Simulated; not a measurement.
Subject: the formation energy of BaSr3Ti4O12 (P4mm) from the elements. Reaction: Ba (bcc) + 4 Ti (hcp) + 3 Sr (fcc) + 6 O2 (gas) → BaSr3Ti4O12 (P4mm). Negative: the products are lower in energy. The value is per atom of the solid.

BaSr3Ti4O12 (P4mm), 20 atoms in the cell; this is a structure built by hand that this text hasn't matched to a measured one; spin state with PBE: run without spin, k-point mesh 8×8×2 on the run's own vectors.
```xyz
20
Lattice="3.9421 0.0000 0.0000 0.0000 3.9421 0.0000 0.0000 0.0000 16.1529" Properties=species:S:1:pos:R:3 pbc="T T T"
Ba     0.0000     0.0000     0.1240
O      1.9710     1.9710    -0.0529
Ti     1.9710     1.9710     2.2827
O      1.9710     0.0000     2.1333
O      0.0000     1.9710     2.1333
Sr     0.0000     0.0000     4.2477
O      1.9710     1.9710     4.1028
Ti     1.9710     1.9710     6.2572
O      1.9710     0.0000     6.0975
O      0.0000     1.9710     6.0975
Sr     0.0000     0.0000     8.2495
O      1.9710     1.9710     8.0918
Ti     1.9710     1.9710    10.2436
O      1.9710     0.0000    10.0858
O      0.0000     1.9710    10.0858
Sr     0.0000     0.0000    12.2339
O      1.9710     1.9710    12.0796
Ti     1.9710     1.9710    14.2359
O      1.9710     0.0000    14.0605
O      0.0000     1.9710    14.0605
```

Ba (bcc, Im-3m), 1 atom in the cell, k-point mesh 18×18×18 on the run's own vectors. Conventional cell: a = b = c = 5.020 Å, α = β = γ = 90.00°.

Ti (hcp, P6₃/mmc), 2 atoms in the cell; spin state with PBE: run without spin, k-point mesh 24×24×14 on the run's own vectors. Conventional cell: a = b = 2.9399 Å, c = 4.6538 Å, α = β = 90.00°, γ = 120.00°.

Sr (fcc, Fm-3m), 1 atom in the cell, k-point mesh 18×18×18 on the run's own vectors. Conventional cell: a = 6.0386 Å, b = 6.0386 Å, c = 6.0386 Å, α = 90.00°, β = 90.00°, γ = 90.00°.

An isolated O2 molecule (triplet) in a box of 11 × 11 × 13 Å.

Plane-wave PAW calculations with the program, its default PAW set, cutoff 420 eV. The structures are at rest with PBE; other levels are single points on them. HSE06 runs on coarser k-point meshes, mended by the PBE difference between the two meshes. Some cells are metallic or hold partly filled levels, where a hybrid on a coarse mesh is less sure. Neutral cells; Fermi-Dirac smearing of at most 0.10 eV in the solids, energies taken to zero width. The lattices are those relaxed with PBE, so at other levels the solids can be strained, which adds to the spread. Larger cells are relaxed from a start prepared with the learned potential CHGNet, on a coarser mesh till forces fall under 0.03 eV/Å, which some starts already meet. A dispersion term (D3(BJ), or D4 for r2SCAN) was computed beside these levels and is taken off wherever the name lacks it. Nuclei at rest; no vibrational terms. The structures are the rest points that the relaxations reached, not proven lowest. The runs are scalar-relativistic, without spin-orbit coupling.

What value does PBE give?

-3.13 eV/atom, for Ba (bcc) + 4 Ti (hcp) + 3 Sr (fcc) + 6 O2 (gas) → BaSr3Ti4O12 (P4mm).

List the value at the remaining levels and say how far they part.


```
Method  value (eV/atom)  less PBE
------  ---------------  --------
HSE06             -3.27     -0.14
```

The levels shown span 0.14 eV/atom, from HSE06 (-3.27) to PBE (-3.13).
